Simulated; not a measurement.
Start of a relaxation of a one-dimensional W body, 25 atoms a period:

```
CELL_PARAMETERS angstrom
     20.00000     0.00000     0.00000
      0.00000    20.00000     0.00000
      0.00000     0.00000     3.16000
ATOMIC_POSITIONS crystal
  W  0.27655 0.27655 0.00000
  W  0.27655 0.50000 0.00000
  W  0.27655 0.38828 0.50000
  W  0.27655 0.72345 0.00000
  W  0.27655 0.61172 0.50000
  W  0.38828 0.27655 0.50000
  W  0.50000 0.27655 0.00000
  W  0.38828 0.38828 0.00000
  W  0.38828 0.50000 0.50000
  W  0.50000 0.50000 0.00000
  W  0.50000 0.38828 0.50000
  W  0.38828 0.61172 0.00000
  W  0.38828 0.72345 0.50000
  W  0.50000 0.72345 0.00000
  W  0.50000 0.61172 0.50000
  W  0.61172 0.27655 0.50000
  W  0.72345 0.27655 0.00000
  W  0.61172 0.38828 0.00000
  W  0.61172 0.50000 0.50000
  W  0.72345 0.50000 0.00000
  W  0.72345 0.38828 0.50000
  W  0.61172 0.61172 0.00000
  W  0.61172 0.72345 0.50000
  W  0.72345 0.72345 0.00000
  W  0.72345 0.61172 0.50000
```

Calculation: PBE (plane waves to 420 eV, PAW). Mesh 1×1×20. No spin polarisation, so a magnetic state wasn't tested. Periodic along z alone, with about 11 Å of vacuum beside it. A hypothetical model. Values not marked SOC lack spin–orbit coupling. Fermi–Dirac width 0.05 eV. Atoms and the period are free.

Q: What does it relax into, and how much energy is released?

A: The free energy falls by 1.581 eV a period.

```
CELL_PARAMETERS angstrom
     20.00000     0.00000     0.00000
      0.00000    20.00000     0.00000
      0.00000     0.00000     3.11176
ATOMIC_POSITIONS crystal
  W  0.28306 0.28306 0.00000
  W  0.27777 0.50000 0.00000
  W  0.27765 0.38728 0.50000
  W  0.28306 0.71694 0.00000
  W  0.27765 0.61272 0.50000
  W  0.38728 0.27765 0.50000
  W  0.50000 0.27777 0.00000
  W  0.38742 0.38742 0.00000
  W  0.38742 0.50000 0.50000
  W  0.50000 0.50000 0.00000
  W  0.50000 0.38742 0.50000
  W  0.38742 0.61258 0.00000
  W  0.38728 0.72235 0.50000
  W  0.50000 0.72223 0.00000
  W  0.50000 0.61258 0.50000
  W  0.61272 0.27765 0.50000
  W  0.71694 0.28306 0.00000
  W  0.61258 0.38742 0.00000
  W  0.61258 0.50000 0.50000
  W  0.72223 0.50000 0.00000
  W  0.72235 0.38728 0.50000
  W  0.61258 0.61258 0.00000
  W  0.61272 0.72235 0.50000
  W  0.71694 0.71694 0.00000
  W  0.72235 0.61272 0.50000
```
